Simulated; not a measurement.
# beta tin (1 0 0) on beta Ga2O3 (1 0 0) (film strained to the substrate, started from cuts of the bulks and a machine-learned relaxation; slabs O20Ga12 and Sn8, which can lie off the formulas)

A periodic stack without vacuum, beta tin (1 0 0) on beta Ga2O3 (1 0 0) (film strained to the substrate, started from cuts of the bulks and a machine-learned relaxation; slabs O20Ga12 and Sn8, which can lie off the formulas): substrate slab O20Ga12, film Sn8, surface cells [[0, 1], [-1, 0]] and [[1, 0], [0, 1]], film strained by -4.4 and -1.0 %, outermost planes O/O and Sn/Sn as cut, which need not be the usual terminations and can put a slab off its formula.

The start was prepared with a machine-learned potential, and the result is one local minimum, with the in-plane cell held and forces under 0.04 eV/Å; the film can end far from its bulk form.

Level of theory: PBE (plane waves to 420 eV, PAW). Scalar-relativistic, without spin–orbit coupling; the runs are not spin-polarised. Its k-point mesh 5×8×1, Fermi–Dirac width 0.05 eV.

The interface area is 18.1 Å². The period is 31.08 Å and the heights between the nearest atoms of the two slabs at the two interfaces is 1.54 and 1.57 Å. The O–Sn contacts across the interfaces within 1.22 times the sum of covalent radii is 8, mean 2.28 Å and the estimate of the barrier is withheld, since the Fermi level falls at or inside a band of the host, which a slab this thin can't settle.

```xyz
40
Lattice="5.8773 0.0000 -0.0095 0.0000 3.0834 -0.0156 -1.5206 -1.1868 31.0851" Properties=species:S:1:pos:R:3 pbc="T T T"
O      3.1388    -0.1388     0.8530
O      4.5247     1.4445     7.0819
Ga     0.1935     1.4238     2.2193
Ga     1.6281    -0.1028     5.9181
Ga     3.0515    -0.1148     2.8102
Ga     4.6196     1.4348     5.1247
O      1.8413     1.4306     3.0045
O     -0.0081    -0.1076     5.0271
O      4.4284     1.4222     3.0754
O      3.2426    -0.1073     4.9284
O      1.6738     1.4441     6.9588
O      0.1642    -0.1231     1.1310
Ga     4.5724    -0.0920     8.1290
Ga     0.1595     1.4681    11.9669
Ga     1.5507     1.4536     8.9278
Ga     3.1812    -0.0772    11.1691
O      0.3296    -0.0876     9.0183
O      4.4015     1.4640    11.0807
O      2.9654    -0.0871     9.1282
O      1.7667     1.4635    10.9706
O      0.2049    -0.0683    13.0153
O      1.5860     1.5131    19.2740
Ga     3.1034     1.4794    14.1804
Ga     4.5318    -0.0484    17.8601
Ga     0.1154    -0.0585    14.9698
Ga     1.6704     1.4900    17.2974
O      4.7378     1.4840    15.0785
O      2.8745    -0.0554    17.0990
O      1.4866     1.4827    15.1680
O      0.3043    -0.0463    17.0242
O      4.5618     1.4989    18.9372
O      3.0588    -0.0677    13.1402
Sn     1.6178     1.5723    23.7893
Sn    -1.3214     1.5539    24.5741
Sn     0.1202     1.2038    20.8183
Sn     3.0646    -1.2583    20.8232
Sn     3.0669     2.0563    30.3534
Sn     0.1762     1.4360    30.3466
Sn    -1.3063     0.0123    27.3037
Sn     1.6310    -1.4788    26.9217
```
